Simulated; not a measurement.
Starting structure for OH on the 1x1 (10-10) surface of wurtzite ZnO (cut with top plane O + Zn), one in a 1x1 cell, started at the site 'hollow O-O-Zn-Zn-Zn'.

```
CELL_PARAMETERS angstrom
      3.27949     0.00000     0.00000
      0.00000     5.29379     0.00000
      0.00000     0.00000    28.50000
ATOMIC_POSITIONS crystal
  O  0.50000 0.37743 0.33452
  Zn 0.50000 0.03125 0.34633
  O  0.00000 0.87215 0.36753
  Zn 0.00000 0.49479 0.36289
  O  0.00000 0.37176 0.43285
  Zn 0.00000 0.99599 0.43628
  O  0.50000 0.87015 0.46746
  Zn 0.50000 0.49048 0.46515
  O  0.50000 0.37015 0.53254
  Zn 0.50000 0.99048 0.53485
  O  0.00000 0.87176 0.56715
  Zn 0.00000 0.49599 0.56372
  O  0.00000 0.37215 0.63247
  Zn 0.00000 0.99479 0.63711
  O  0.50000 0.87743 0.66548
  Zn 0.50000 0.53125 0.65367
  O  0.00000 0.65953 0.69285
  H  0.16771 0.65953 0.72092
```

Method: PBE (plane waves to 420 eV, PAW).

Slab: 18 atoms, 9.4 Å thick at the start under the adsorbate (thin: gaps and levels are the slab's own); k 6x4x1, smearing 0.01 eV, dipole-corrected; 8 atoms held, the rest relaxed; no symmetry held; spin-polarised, no spin-orbit, no U, no dispersion correction. Held atoms (counted from 1): 1, 2, 3, 4, 5, 6, 7, 8.

Which atoms move most when this structure relaxes, how far, and what energy is gained?

the energy falls by 2.26 eV. At the end it is bonded to Zn. In PBE it is, or lies within 0.03 eV of, the lowest of the starts that converged. Moves over a fifth of the largest (Å, atoms counted from 1):

```csv
atom,Δx,Δy,Δz
O17,0.19,-0.95,0.71
H18,-0.33,-0.34,0.67
Zn16,0.13,-0.19,0.62
O15,0.04,-0.10,-0.25
```

Path of the relaxation:

```json
[
 {"step": "1", "E − E_final (eV)": "2.256"},
 {"step": "2", "E − E_final (eV)": "1.339"},
 {"step": "4", "E − E_final (eV)": "0.461"},
 {"step": "5", "E − E_final (eV)": "0.248"},
 {"step": "6", "E − E_final (eV)": "0.096"},
 {"step": "7", "E − E_final (eV)": "0.015"},
 {"step": "9", "E − E_final (eV)": "0.000"},
 {"step": "10", "E − E_final (eV)": "0.000"}
]
```
